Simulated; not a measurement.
Start from BaZrO3 in the cubic perovskite structure (space group Pm-3m, No. 221; a = 4.1806 Å). Axes: x, y, z lie along the cube axes.

All numbers come from Kohn–Sham DFT with the PBEsol functional, run with PAW and 420 eV plane waves, no SOC.

Strains are applied to the cell and any free atomic positions relax.

One change was made to it. Results:

| quantity | base | after |
|---|---|---|
| energy relative to the base (free energy F) | 0 meV/atom | +0.5 meV/atom |
| shortest interatomic distance | 2.090 Å | 2.090 Å |

Problem. Which of these changes matches the shifts?
A) uniaxial strain ε_zz = +1.20 %
B) uniaxial strain ε_zz = +3.00 %
C) uniaxial strain ε_zz = +0.60 %
D) uniaxial strain ε_zz = +1.80 %

Solution. C, uniaxial strain ε_zz = +0.60 %. For comparison, the energy relative to the base in the other runs: uniaxial strain ε_zz = +1.80 % gives +4.5 meV/atom; uniaxial strain ε_zz = +1.20 % gives +2.0 meV/atom; uniaxial strain ε_zz = +3.00 % gives +12 meV/atom.

No phonon test of stability was made.
